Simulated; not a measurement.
Results of PBEsol (plane waves, PAW) for Cs₃Sb (Fm-3m, No. 225; cell taken from a computed entry).

Settings: plane-wave cutoff 520 eV, 8×8×8 k mesh, Fermi–Dirac smearing 0.01 eV, scalar-relativistic PAW data made under PBE.

Cell (relaxed with PBEsol):

Space group Fm-3m (No. 225); a = 9.0303 Å, b = 9.0303 Å, c = 9.0303 Å, α = 90.00°, β = 90.00°, γ = 90.00°

```csv
atom,site,symmetry,x,y,z
Cs,8c,-43m,0.2500,0.2500,0.2500
Cs,4b,m-3m,0.5000,0.5000,0.5000
Sb,4a,m-3m,0.0000,0.0000,0.0000
```
(The calculation used a cell of 4 atoms; values per cell refer to that cell.)

Q: Predict the band gap, smallest direct gap on the k points sampled and direct gap at Γ.

A: 
- band gap: 0.85 eV
- smallest direct gap on the k points sampled: 1.12 eV
- direct gap at Γ: 1.31 eV

Note: this cell isn't known to be the ambient phase, and symmetry holds it in the calculation.

Spin–orbit coupling is not included; with these elements it can move the gap by several tenths of an eV or more.

The program is an electronic-structure code.
